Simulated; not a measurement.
AlP (F-43m), PBEsol with spin-orbit coupling, rigid bands: Condition of this run: hydrostatic pressure 5 GPa (the target of the relaxation). band gap 1.33 eV, N_c = 1.61e19 cm⁻³ and N_v = 5.65e19 cm⁻³ at 300 K, conductivity masses of 0.322 mₑ (electrons) and 0.669 mₑ (holes). Take k_BT = 0.02585 eV.

Q: Find the intrinsic carrier density and the intrinsic Fermi level.

A: n_i = √(N_c N_v) exp(−E_g/2k_BT) = 3.02e19 × exp(−25.72) = 2.0e8 cm⁻³. The level lies (k_BT/2) ln(N_v/N_c) = 16 meV from mid-gap (positive towards the conduction band). Each 0.1 eV added to the gap lowers n_i by a factor of 6.9.

Q: What built-in voltage has an abrupt junction with N_A = 1e17 and N_D = 1e18 cm⁻³, all dopants ionised?

A: V_bi = E_g/e − (k_BT/e) ln(N_c N_v/(N_A N_D)) = 1.33 − 0.02585 × 9.12 = 1.09 V. It follows the computed gap one for one.

Q: A film of it is 3 nm thick. Estimate the confinement energies in an infinite well.

A: ħ²π²/(2m t²) = 0.376 eV·nm²/(m/mₑ × t²) gives 130 meV for electrons and 62.5 meV for holes, so the gap would widen to about 1.52 eV. Finite barriers and nonparabolic bands lower this, and with several valleys or bands the heaviest mass along the normal sets the lowest level, not this average.

Rigid, parabolic bands with the computed gap; masses take one relaxation time for all states.
